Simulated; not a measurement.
The starting structures come from a database of crystals and need not be the phases stable at ambient conditions.

 Where the default PAW files enter, the runs use the earlier of the program's two default sets.

By LDA and PBEsol, the system below comes out a metal.

Input:

```
CELL_PARAMETERS angstrom
      2.75138     0.00000     0.00000
      0.00000     4.46229     0.00000
      1.37569     0.00000     2.38276
ATOMIC_POSITIONS crystal
  Ir 0.66667 0.25000 0.66667
  Ir 0.33333 0.75000 0.33333
```

Space group of this cell: P6_3/mmc, hcp (Mg type). The cell is taken as given; by PBEsol its mean pressure is -12.5 GPa.

G/A is the ballistic conductance per area. The current runs along the normal of the first two printed vectors, the (100) plane in the usual hexagonal axes. The k-mesh across the current is 34 × 22, or 34 × 20 where the lengths across it are scaled by 1.02, so small differences between rows may partly come from the mesh. All runs by the program, plane waves and PAW, without spin-orbit coupling; the base is PBEsol.

```tsv
run	mean pressure (GPa)	G/A, both spins (10¹⁵ S/m²)
base	-12.5	1.50
all lengths scaled by 0.98	10.1	1.56
all lengths scaled by 1.02	-28.6	[?]
lda in place of pbesol	-18.0	1.50
lengths across the current scaled by 0.98, ions clamped	2.0	1.54
lengths across the current scaled by 1.02, ions clamped	-23.8	1.50
lengths along the current scaled by 0.97, ions clamped	-1.7	[?]
lengths along the current scaled by 1.03, ions clamped	-20.8	[?]
```

Problem. What belongs in the gaps?

Solution. 
- all lengths scaled by 1.02, G/A, both spins (10¹⁵ S/m²): 1.45
- lengths along the current scaled by 0.97, ions clamped, G/A, both spins (10¹⁵ S/m²): 1.55
- lengths along the current scaled by 1.03, ions clamped, G/A, both spins (10¹⁵ S/m²): 1.48
